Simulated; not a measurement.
A one-dimensional Sr body, 2 atoms a period, stretched and compressed along its axis from its relaxed period of 4.333 Å, with the atoms' sideways positions kept as in the unstrained body (the forces left on them are about 0.01 eV/Å at most).

```yaml
crystal:
  lattice:
    - [14.00000, 0.00000, 0.00000]
    - [0.00000, 11.00000, 0.00000]
    - [0.00000, 0.00000, 4.33273]
  atoms:
    - { symbol: Sr, position: [0.37304, 0.50000, 0.00000] }
    - { symbol: Sr, position: [0.62696, 0.50000, 0.50000] }
```

These are PBE (plane waves to 420 eV, PAW) values and carry that method's errors. Mesh 1×1×50. No spin polarisation. One-dimensional cell, images about 11 Å apart. A hypothetical model. It keeps the symmetry and period of its start, so it need not be a minimum against all distortions. Pairing along the axis, which can open a gap, is among the distortions not tried. On relaxing, bonds broke or formed, so the name tells the start alone. Buckling under compression is shut out by symmetry and the short period. Energies are free energies at a Fermi–Dirac width of 0.02 eV, from the unstrained cell.

```csv
strain (%),energy (meV a period),axial force (nN),PBE gap (eV)
-3.0,[?],[?],[?]
-1.5,+3,-0.12,0.06
0.0,0,-0.01,0.09
+1.5,[?],[?],[?]
+3.0,+8,+0.20,0.16
```

Q: Some entries are withheld; supply them.

A: 
- +1.5, energy (meV a period): +2
- +1.5, axial force (nN): +0.10
- +1.5, PBE gap (eV): 0.13
- -3.0, energy (meV a period): +10
- -3.0, axial force (nN): -0.25
- -3.0, PBE gap (eV): 0.04
